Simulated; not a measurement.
Consider a 16-atom cell of (Al,Si)(P,Si) started in the zinc blende structure, site fractions Al 0.875, Si 0.125, P 0.875, Si 0.125, short-range order -0.14 among the nearest mixed sites (0 is random, a negative value favours unlike neighbours), space group R3m at the end, an ordered arrangement that its symmetry holds. Its start:

```
CELL_PARAMETERS angstrom
      0.00173     5.51882     5.51882
      5.51882     0.00173     5.51882
      5.51882     5.51882     0.00173
ATOMIC_POSITIONS crystal
  Si 0.00000 0.00000 0.00000
  Al 0.99900 0.99900 0.50078
  Al 0.99900 0.50078 0.99900
  Al 0.00983 0.49710 0.49710
  Al 0.50078 0.99900 0.99900
  Al 0.49710 0.00983 0.49710
  Al 0.49710 0.49710 0.00983
  Al 0.49655 0.49655 0.49655
  P  0.12130 0.12130 0.12130
  P  0.12070 0.12070 0.63681
  P  0.12070 0.63681 0.12070
  P  0.12579 0.62550 0.62550
  P  0.63681 0.12070 0.12070
  P  0.62550 0.12579 0.62550
  P  0.62550 0.62550 0.12579
  Si 0.62434 0.62434 0.62434
```

The mixing enthalpy is taken against the end members in the zinc blende type, relaxed in the same cell and mesh.

The numbers are results of PBE (plane waves to 420 eV, PAW), not measurements. Spin–orbit coupling is left out; PBE gaps are too small against experiment. Its k-point mesh 4×4×4, Fermi–Dirac width 0.01 eV.

| end member | weight | volume per atom (Å³) | PBE gap (eV) |
|---|---|---|---|
| AlP | 0.875 | 20.91 | 1.63 |
| Si | 0.125 | 20.46 | 0.61 |

Question: Predict the alloy's volume, bond lengths, mixing enthalpy and gap.

Answer: volume per atom: 21.01 Å³
Al–P bonds (within 1.22 times the sum of covalent radii): 2.405 Å on average, from 2.365 to 2.451 (24)
P–Si bonds (within 1.22 times the sum of covalent radii): 2.343 Å on average, from 2.339 to 2.355 (4)
Al–Si bonds (within 1.22 times the sum of covalent radii): 2.349 Å on average, from 2.349 to 2.352 (4)
mixing enthalpy per site of the first mixed sublattice: 250 meV
departure of the mean lattice parameter from Vegard's line: +0.2 %
PBE gap over the mesh and listed points off it: 0.21 eV
